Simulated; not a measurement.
Migration barriers: Se vacancy in chalcopyrite CuGaSe2, charge state +2

Defect: Se vacancy in chalcopyrite CuGaSe2, charge state +2. Level of theory: PBE, PAW (plane waves to 420 eV).

64-site cell at the relaxed PBE lattice, one k-point at (0.250, 0.250, 0.250), smearing 0.05 eV, spin-restricted, no finite-size correction. Energies are static. PBE gaps are too small, and in this host the defect's levels may merge with the bands. The charge state is imposed; whether it is stable for some Fermi level was not computed. Forms of the defect that were not tried may lie lower.

Barriers: single points on a 2×2×2 k-point mesh shifted by half a step at the bands' geometries (they differ from the bands' own by up to about 0.1 eV, and are uncertain by about as much).

```
Route                                                                     Start site over the lowest site run (eV)  Hop (Å)  Forward barrier (eV)  Backward barrier (eV)                           Neighbours at the start                          Neighbours at the saddle  Saddle order  Forward, on the band's own sampling (eV)
------------------------------------------------------------------------  ----------------------------------------  -------  --------------------  ---------------------  ------------------------------------------------  ------------------------------------------------  ------------  ----------------------------------------
a nearby Se atom hops onto the vacant site (strongly reconstructed ends)                                      0.00     4.05                  1.21                   1.21  Cu at 2.42, Cu at 2.46; Ga at 2.40, Ga at 2.49 Å                          Ga at 2.33, Ga at 2.72 Å   not checked                                      1.11
a nearby Se atom hops onto the vacant site (strongly reconstructed ends)                                      0.00     4.17                  1.40                   1.40  Cu at 2.41, Cu at 2.43; Ga at 2.42, Ga at 2.50 Å  Cu at 2.50, Cu at 2.79; Ga at 2.34, Ga at 2.85 Å   not checked                                      1.45
a nearby Se atom hops onto the vacant site (strongly reconstructed ends)                                      0.00     3.95                  1.59                   1.59  Cu at 2.35, Cu at 2.44; Ga at 2.46, Ga at 2.49 Å  Cu at 2.31, Cu at 2.92; Ga at 2.49, Ga at 2.77 Å   not checked                                      1.60
```

Paths come from CI-NEB runs. Of the routes that converged and passed our checks, the lowest saddle point lies 1.21 eV above the lowest of the sites run (a nearby Se atom hops onto the vacant site (strongly reconstructed ends)); other sites, such as split forms, and other routes may lie lower.  A further band (a nearby Se atom hops onto the vacant site, 4.11 Å) gave 2.07 eV forward on its own sampling, 2.07 eV above the lowest site run, but at one of its points the charge lies in the host's bands or the defect's levels are part-filled, so it is not taken as a result.

The whole set of runs took about 22 core-hours (a rough figure).
